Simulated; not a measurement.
Band offsets of GaN less AlN at a (001) junction, both in the zinc blende type (AlN and GaN held in this type, which need not be the stable form) on the lattice of AlN, plain interfaces, from a 16/4 superlattice relaxed at PBE. PBE and r2SCAN ran on that geometry; HSE06 ran only on the bulk cells of AlN and strained GaN at their PBE geometries, on coarser meshes, and takes the potential line-up across the junction from PBE.

Values marked by level come from PBE (plane waves to 420 eV, PAW); r2SCAN (plane waves to 500 eV, PAW); HSE06 (plane waves to 420 eV, PAW). Geometries and values that name no level are of the first. Spin–orbit coupling is left out; PBE gaps are too small against experiment. Its k-point mesh 8×8×1, Fermi–Dirac width 0.01 eV. HSE06 ran on meshes of its own (6×6×5, 6×6×4); its edges and gaps are taken over the mesh and over extra points off it, mostly where PBE has its edges.

```tsv
level	valence offset (eV)	conduction offset (eV)	alignment
PBE	+0.88	-0.81	type I
r2SCAN	+0.93	-0.95	type I
HSE06 edges, PBE line-up	[?]	[?]	[?]
```

Q: Complete the blanks.

A: 
- HSE06 edges, PBE line-up, valence offset (eV): +0.98
- HSE06 edges, PBE line-up, conduction offset (eV): -0.68
- HSE06 edges, PBE line-up, alignment: type I

Against the last row, PBE's valence offset differs by -0.10 eV and its conduction offset by -0.13 eV (PBE less that row).
